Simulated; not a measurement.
Mg vacancy + O vacancy (V_Mg+V_O) in rock-salt MgO (start: the Mg site; O 2.13 Å away; 64-site cell, 2×2×2 shifted sampling), charge −1. Computed with PBE, PAW (plane waves to 420 eV).

```yaml
total_energy_of_the_defect_cell: -77304.7572 eV
total_energy_of_the_perfect_cell: -79812.4455 eV
"μ(Mg) in hcp Mg, atoms added −1": -1923.8024 eV
"μ(O) in O2 molecule in a box, atoms added −1": -564.9684 eV
"Δμ(Mg), O-rich": -5.368 eV
"Δμ(O), O-rich": 0.000 eV
valence-band maximum on the cell's zero: 7.775 eV
image_correction_with_alignment: 0.616 eV
fermi_level_above_the_maximum: 2.30 eV
```

**Question.** Work out the formation energy.

**Answer.** E_f = E(defect) − E(perfect) − Σ n μ + q (E_VBM + E_F) + E_corr = 2507.688 − (2494.139) + (-10.075) + (0.616) = 4.09 eV.
